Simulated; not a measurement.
A structure of (Ni,Pt)Ge alloy cell Ni3PtGe4 (MnP type start) off equilibrium:

```
CELL_PARAMETERS angstrom
     -5.39090     0.01267    -5.97726
      5.37677     0.00361    -5.96427
      5.38979    -7.30140     0.01627
ATOMIC_POSITIONS crystal
  Ge 0.87592 0.55631 0.12245
  Ge 0.59990 0.80121 0.60871
  Ge 0.12888 0.29414 0.62521
  Ge 0.38334 0.03400 0.14006
  Ge 0.38674 0.20246 0.37716
  Ge 0.14610 0.46007 0.88488
  Ge 0.63945 0.95460 0.87659
  Ge 0.87328 0.72243 0.35943
  Ge 0.29406 0.61016 0.38123
  Ge 0.05009 0.85197 0.89314
  Ge 0.52087 0.36739 0.87330
  Ge 0.78308 0.12198 0.35671
  Ge 0.96180 0.12194 0.14756
  Ge 0.68653 0.37858 0.61777
  Ge 0.22365 0.89000 0.62463
  Ge 0.44333 0.64283 0.10847
  Ni 0.09273 0.21884 0.38039
  Pt 0.81940 0.46436 0.87648
  Ni 0.34379 0.96966 0.87493
  Ni 0.57175 0.71493 0.36893
  Ni 0.17962 0.52427 0.14189
  Pt 0.92561 0.79093 0.62189
  Ni 0.41944 0.27268 0.62817
  Ni 0.65910 0.04030 0.10884
  Ni 0.97083 0.83511 0.12930
  Ni 0.71335 0.07632 0.62669
  Ni 0.21532 0.58549 0.61710
  Ni 0.46452 0.33302 0.12780
  Ni 0.27746 0.90994 0.37299
  Pt 0.04166 0.16332 0.88183
  Ni 0.52805 0.66907 0.87502
  Pt 0.78035 0.42170 0.37047
```

These are PBE (plane waves to 420 eV, PAW) values and carry that method's errors. Spin–orbit coupling is left out; the runs are not spin-polarised. Its k-point mesh 5×5×5, Fermi–Dirac width 0.05 eV.

Task: What forces act on the atoms (eV/Å, in the order given), and what is the pressure?

Result: 
```tsv
atom	Fx	Fy	Fz
Ge1	0.263	0.004	0.215
Ge2	0.099	-0.430	-0.139
Ge3	0.539	-0.058	0.217
Ge4	0.301	0.189	0.072
Ge5	-0.115	0.066	0.096
Ge6	-0.188	0.219	0.194
Ge7	-0.275	0.034	0.089
Ge8	-0.197	-0.310	0.080
Ge9	-0.171	0.065	-0.027
Ge10	-0.181	0.259	-0.111
Ge11	-0.160	0.079	-0.179
Ge12	-0.229	-0.190	-0.098
Ge13	0.301	0.350	0.087
Ge14	0.098	-0.038	-0.151
Ge15	0.145	-0.011	0.180
Ge16	0.212	-0.280	0.067
Ni17	-0.192	0.026	-0.083
Pt18	-0.453	0.085	-0.459
Ni19	-0.061	0.050	-0.007
Ni20	-0.322	-0.082	-0.241
Ni21	0.152	0.158	0.101
Pt22	0.381	-0.099	0.454
Ni23	0.255	0.005	-0.040
Ni24	0.177	-0.114	0.017
Ni25	0.080	0.006	-0.064
Ni26	0.092	0.002	-0.172
Ni27	0.334	-0.029	-0.109
Ni28	0.094	-0.070	-0.113
Ni29	-0.154	-0.004	-0.134
Pt30	-0.273	0.045	0.234
Ni31	-0.310	0.079	-0.110
Pt32	-0.241	-0.006	0.135
```

Pressure: 0.30 GPa.
